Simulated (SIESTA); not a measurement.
Input and output of a self-consistent single point for CoSn (P6/mmm, 6 atoms in the cell) (SIESTA).

Method of the run: GGA PBEsol, numerical atomic orbitals TZP, PseudoDojo PBEsol standard norm-conserving potentials (rewritten from UPF to PSML) in SIESTA 5.4.2.

```yaml
crystal:
  lattice:
    - [5.24761, 0.00000, 0.00000]
    - [-2.62381, 4.54457, 0.00000]
    - [0.00000, 0.00000, 4.18885]
  atoms:
    - { symbol: Co, position: [0.00000, 0.50000, 0.00000] }
    - { symbol: Co, position: [0.50000, 0.00000, 0.00000] }
    - { symbol: Co, position: [0.50000, 0.50000, 0.00000] }
    - { symbol: Sn, position: [0.66667, 0.33333, 0.50000] }
    - { symbol: Sn, position: [0.33333, 0.66667, 0.50000] }
    - { symbol: Sn, position: [0.00000, 0.00000, 0.00000] }
```

Reference input (self-consistent single point, DFT, GGA PBE, numerical atomic orbitals TZP, PseudoDojo PBE standard norm-conserving potentials (rewritten from UPF to PSML)): XC.functional = GGA; XC.authors = PBE; potentials = PseudoDojo PBE standard; PAO.BasisSize = TZP; PAO.EnergyShift = 0.005 Ry; MeshCutoff = 400 Ry; kgrid.MonkhorstPack = 6 6 7; OccupationFunction = FD; ElectronicTemperature = 100 meV; MaxSCFIterations = 150; SCF.Mixer.Method = Pulay; SCF.Mixer.Weight = 0.1. This run's input differs from it in these lines:

```diff
@@ -1,2 +1,2 @@
-# files in the folder: Co.psml Sn.psml (PseudoDojo PBE standard)
+# files in the folder: Co.psml Sn.psml (PseudoDojo PBEsol standard)
 SystemName  CoSn
@@ -27,3 +27,3 @@
 XC.functional                GGA
-XC.authors                   PBE
+XC.authors                   PBEsol
 PAO.BasisSize                TZP
```

Log, with long lists cut:

```
        iscf     Eharris(eV)        E_KS(eV)     FreeEng(eV)     dDmax    Ef(eV) dHmax(eV)
   scf:    1   -18862.576800   -18891.107308   -18891.240160  1.377900 -4.134398  7.163235
   scf:    2   -18895.094230   -18893.656861   -18893.764317  0.151074 -4.499274  2.930891
   scf:    3   -18894.586481   -18894.192807   -18894.298705  0.132302 -4.631480  2.498827
   scf:    4   -18895.035776   -18894.734183   -18894.873124  0.345066 -4.699303  0.304247
   scf:    5   -18894.388476   -18894.629570   -18894.756535  0.041719 -4.818089  1.366308
   [... 5 lines left out ...]
   scf:   11   -18894.742018   -18894.742291   -18894.880446  0.000596 -4.717290  0.002425
   scf:   12   -18894.742314   -18894.742303   -18894.880446  0.000044 -4.717395  0.001230
   scf:   13   -18894.742275   -18894.742289   -18894.880447  0.000269 -4.717504  0.001011
   scf:   14   -18894.742291   -18894.742290   -18894.880447  0.000016 -4.717515  0.000767
SCF Convergence by DM+H criterion
max |DM_out - DM_in|         :     0.0000161369
max |H_out - H_in|      (eV) :     0.0007667622
SCF cycle converged after 14 iterations

Using DM_out to compute the final energy and forces

siesta: E_KS(eV) =           -18894.7423

siesta: E_KS - E_eggbox =    -18894.7423

siesta: Atomic forces (eV/Ang):
     1    0.000000   -0.000000    0.000000
     2    0.000000   -0.000000   -0.000000
     3   -0.000000   -0.000000   -0.000000
     4   -0.000066    0.000041   -0.000000
     5    0.000066   -0.000041   -0.000000
     6   -0.000000   -0.000000   -0.000000
   Tot    0.000000   -0.000001   -0.000000
   Max    0.000066
   Res    0.000026    sqrt( Sum f_i^2 / 3N )
   Max    0.000066    constrained

   [... lines left out ...]
siesta: FreeEng =    -18894.880447
siesta: Cell volume =         99.896158 Ang**3
siesta:         -16.44852731        -16.44726403  kBar
   [... lines left out ...]

              1.990   0.194   0.233   0.043   0.233   0.194

mulliken: Qtot =       93.000

Mulliken Atomic Populations:
Atom #   charge [q] valence [e]  Species
     1     0.438390   16.561610  Co
     2     0.438381   16.561619  Co
     3     0.438320   16.561680  Co
     4    -0.222524   14.222524  Sn
     5    -0.222524   14.222524  Sn
     6    -0.870044   14.870044  Sn
 Total     0.000000
```

The run converged in 14 iterations. Against the reference run the pressure goes from 4.19 to -1.64 GPa.

The starting cell comes from a database of computed structures (which also holds hypothetical and non-ambient phases and stackings), without a prior relaxation at this level. Its lattice was rescaled by a random factor within 2.5 % of one. Spin polarisation is off. Values carry the incompleteness of an atom-centred basis.

Cost on one core of a shared machine: roughly 2 min.
